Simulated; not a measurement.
Start from SiC in the zinc blende structure (space group F-43m, No. 216; a = 4.3797 Å). Axes: x, y, z lie along the cube axes.

It is then changed as follows: compressive biaxial strain of 0.68 % in the plane normal to [001], as in epitaxy on a mismatched substrate; the out-of-plane cell vector and the atoms relax.

Levels (PAW, earlier PAW set): PBE (420 eV, spin-orbit coupling left out); r2SCAN (500 eV, no SOC); HSE06 (420 eV, spin-orbit coupling left out); PBE+SOC (420 eV, with spin-orbit coupling); HSE06+SOC (420 eV, with spin-orbit coupling).

One geometry, relaxed with PBE, under each level:

The valence-band top lists the three highest levels at Γ (Kramers pairs under SOC), from the VBM.

```json
[
 {"level": "PBE", "band gap": "1.31 eV", "lowest conduction level above the VBM at special points": "X 1.31 eV; M 1.41 eV; S 3.22 eV; S₀ 3.22 eV", "valence-band top at Γ": "0.00, 0.00, -0.08 eV", "electron mass": "0.67 mₑ along k, 0.23 mₑ across (at X)", "pressure": "1.98 GPa"},
 {"level": "r2SCAN", "band gap": "1.65 eV", "lowest conduction level above the VBM at special points": "X 1.65 eV; M 1.76 eV; S 3.64 eV; S₀ 3.64 eV", "valence-band top at Γ": "–", "electron mass": "0.64 mₑ along k, 0.23 mₑ across (at X)", "pressure": "-1.51 GPa"},
 {"level": "HSE06", "band gap": "2.17 eV", "lowest conduction level above the VBM at special points": "X 2.17 eV; M 2.28 eV; S 4.20 eV; Γ 7.40 eV", "valence-band top at Γ": "–", "electron mass": "–", "pressure": "–"},
 {"level": "PBE+SOC", "band gap": "1.30 eV", "lowest conduction level above the VBM at special points": "X 1.30 eV; M 1.40 eV; S 3.21 eV; S₀ 3.21 eV", "valence-band top at Γ": "0.00, -0.01, -0.08 eV", "electron mass": "0.67 mₑ along k, 0.23 mₑ across (at X)", "pressure": "1.98 GPa"},
 {"level": "HSE06+SOC", "band gap": "2.16 eV", "lowest conduction level above the VBM at special points": "X 2.16 eV; M 2.27 eV; S 4.19 eV; Γ 7.40 eV", "valence-band top at Γ": "0.00, -0.01, -0.09 eV", "electron mass": "–", "pressure": "–"}
]
```

Single points use the geometry relaxed with PBE. Their cutoffs differ, which shifts pressures a little. HSE06 gaps are upper bounds (no full band path). Differences between runs with and without spin-orbit coupling are approximate. Effective masses come from finite differences of ±0.01 Å⁻¹. Along k means along the line from Γ to the band edge. Whether these cells are dynamically stable was not tested. k-point labels follow each cell's own Brillouin zone.
